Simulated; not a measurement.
**A computed series for CdTe: response to strain**

The parent structure is CdTe in the rock salt structure (space group Fm-3m, No. 225; relaxed with 0.1 eV smearing).

```
CELL_PARAMETERS angstrom
      0.00000     3.00023     3.00023
      3.00023     0.00000     3.00023
      3.00023     3.00023     0.00000
ATOMIC_POSITIONS crystal
  Cd 0.00000 0.00000 0.00000
  Te 0.50000 0.50000 0.50000
```

Cartesian axes are those of the cell as printed.

Strains are applied to the cell and any free atomic positions relax; under biaxial strain the out-of-plane vector relaxes too.

Method: Kohn–Sham DFT with the PBEsol functional, run with PAW and 420 eV plane waves, scalar-relativistic without spin-orbit coupling.

Candidates:
(a) strain tensor (xx, yy, zz, yz, xz, xy) = (−0.36, +0.89, −3.59, +0.84, +0.96, +0.73) %
(b) uniaxial strain ε_zz = −4.66 %
(c) isotropic strain −1.43 %
(d) tensor shear ε_yz = −1.48 %
(e) biaxial strain −0.26 %, plane normal [001], relaxed out of plane

Notes on the quantities. energy relative to the base: free energy F.

Task: Order them by energy relative to the base, highest first.

Result: (b) uniaxial strain ε_zz = −4.66 % (+23 meV/atom), (a) strain tensor (xx, yy, zz, yz, xz, xy) = (−0.36, +0.89, −3.59, +0.84, +0.96, +0.73) % (+14 meV/atom), (c) isotropic strain −1.43 % (+9.2 meV/atom), (d) tensor shear ε_yz = −1.48 % (+1.3 meV/atom), (e) biaxial strain −0.26 %, plane normal [001], relaxed out of plane (+0.1 meV/atom)

No phonon test of stability was made. The final runs are not spin-polarised. This is not the structure that CdTe has at room temperature and ambient pressure.
